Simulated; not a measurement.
Defect: Au vacancy in Cu3Au (Pm-3m), neutral cell. The step: one Cu neighbour of the other sublattice jumps into the vacancy and becomes an antisite; the atom moves 2.61 Å along (0.00, -0.49, -0.49) of the unit cell; from a vacant Au site with 12 nearest neighbours to a vacant Cu site with 12 nearest neighbours, Cu on the Au site 2.67 Å away; the moving atom starts with neighbours 2 Au at 2.67, Au at 2.74; 4 Cu at 2.61, 4 Cu at 2.70 Å and ends with 8 Cu at 2.61, 2 Cu at 2.62, Cu at 2.63 Å. A PBE band (plane-wave PAW, a 2×2×2 k-point mesh shifted by half a step, 32 host sites, 23 SCF runs with any check of the saddle's order, static, no finite-size correction) gives a forward barrier of 0.37 eV. The saddle point's order was not checked, and it lies on a symmetry element of the cell, where a band can be held. Forms of the defect that were not tried may lie lower. The start lies 0.33 eV above the lowest site run (PBE).

Single points at the band's start and saddle point can refine it. Rough cost of one point, in units of the band's mean SCF on the same machine:

```json
[
 {"Level": "PBE, a 4×4×4 k-point mesh shifted by half a step", "Cost of one point": "about 10"},
 {"Level": "r2SCAN at 500 eV, a 2×2×2 k-point mesh shifted by half a step", "Cost of one point": "about 2"}
]
```

**Question.** Which of these move the barrier by more than 0.1 eV, and how far does each move it?

**Answer.** PBE, a 4×4×4 k-point mesh shifted by half a step: +0.12 eV; r2SCAN at 500 eV, a 2×2×2 k-point mesh shifted by half a step: -0.04 eV. Only the denser mesh passes 0.1 eV, so the band's 0.37 eV is not converged in k-points. r2SCAN is compared with PBE on the same 2×2×2 mesh, and its small shift may also change on a denser one.

The program is a code for electronic structure.
